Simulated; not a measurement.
Band offsets of HgS less CdS at a (001) junction, both in the zinc blende type (CdS and HgS held in this type, which need not be the stable form) on the lattice of CdS, plain interfaces, from a 6/6 superlattice relaxed at PBE. Every level ran on that geometry; hybrids on coarser meshes.

Levels used, each named beside its values: PBE (plane waves to 420 eV, PAW); HSE06 (plane waves to 420 eV, PAW); HSE06 with spin-orbit coupling (plane waves to 420 eV, PAW). Geometries and values that name no level are of the first. Values not marked SOC have no spin–orbit coupling. Its k-point mesh 7×7×1, Fermi–Dirac width 0.01 eV. HSE06 ran on meshes of its own (5×5×4, 5×5×3, 4×4×1, 4×4×3); its edges and gaps are taken over the mesh and over extra points off it, mostly where PBE has its edges.

| level | valence offset (eV) | conduction offset (eV) | alignment |
|---|---|---|---|
| HSE06 | +0.62 | -1.13 | – |
| HSE06+SOC | +0.64 | -1.11 | type I |

Question: Why is there no PBE row?

Answer: PBE closes the gap, or all but closes it, in a layer or in the superlattice, so band counts don't tell its edges and its line-up can't be trusted.
